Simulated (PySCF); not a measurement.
PySCF 2.14.0, WB97X/def2-svp: Al2(mu-Me)2(Cl)4 ([CH3][Al]([Cl])[Cl].[CH3][Al]([Cl])[Cl]), 14 atoms. The geometry is a generated start, not checked to be a minimum at this level.

| Quantity | Value |
|---|---|
| task | energy and gradient |
| method | wb97x |
| basis | def2-svp |
| mol.max_memory | 7000 MB |
| mf.init_guess | minao (default) |
| mf.DIIS | CDIIS (default) |
| mf.diis_space | 8 (default) |
| mf.conv_tol | 1e-09 (default) |
| mf.grids.level | 3 (default) |
| basis functions (reference run) | 166 |
| grid points (reference run) | 200968 |

```xyz
14

Al     1.2824    -0.0025     0.0218
Al    -1.2787     0.0034     0.0248
C      0.0018     1.8013    -0.0173
H      0.9754     2.2528     0.2547
H     -0.6994     2.2895     0.6775
H     -0.2212     2.1979    -1.0149
Cl     2.2781     0.0128     1.7904
Cl     2.2044     0.0253    -1.7832
C     -0.0026    -1.8022     0.0097
H     -0.9952    -2.2387     0.2340
H      0.6526    -2.2809     0.7524
H      0.2685    -2.2205    -0.9668
Cl    -2.2658    -0.0013     1.7990
Cl    -2.2003    -0.0370    -1.7820
```
Charge 0, spin multiplicity 1.

The reference run uses exact four-centre integrals. Single runs; times are not shown.

Settings tried, all else as in the reference:
- density fitting of J alone, exact K
- density fitting
- density fitting, auxbasis = def2-universal-jfit
- density fitting, auxbasis = autoaux

### Question
Which of these stay within 1.0 meV/atom in energy, 10 meV/Å in forces (largest component) of the reference run?

### Answer
Within it: density fitting, auxbasis = autoaux; density fitting; density fitting of J alone, exact K. Outside: density fitting, auxbasis = def2-universal-jfit.

```tsv
setting	energy against the reference	difference in forces (largest component)
density fitting, auxbasis = autoaux	+0.0097 meV/atom	1.5 meV/Å
density fitting	−0.19 meV/atom	1.0 meV/Å
density fitting of J alone, exact K	−0.28 meV/atom	1.1 meV/Å
density fitting, auxbasis = def2-universal-jfit	+3100 meV/atom	540 meV/Å
```

Total energies are compared; such shifts often cancel in part in energy differences. def2-universal-jfit is made for Coulomb alone and misses functions that exchange needs. Also tried and not ranked: density fitting, auxbasis = def2-universal-jkfit (same energy as a listed run); COSX exchange (sgx_fit, pjs) with fitted J, mf.with_df.grids_level_i = 1, mf.with_df.grids_level_f = 1 (gradient came out as NaN); COSX exchange (sgx_fit, pjs) with fitted J, mf.with_df.grids_level_i = 1, mf.with_df.grids_level_f = 2 (default) (gradient came out as NaN); COSX exchange (sgx_fit, pjs) with fitted J, mf.with_df.grids_level_i = 1, mf.with_df.grids_level_f = 3 (gradient came out as NaN); COSX exchange (sgx_fit, pjs) with fitted J, mf.with_df.grids_level_i = 1, mf.with_df.grids_level_f = 4 (gradient came out as NaN). The tolerance is a choice made for this comparison.
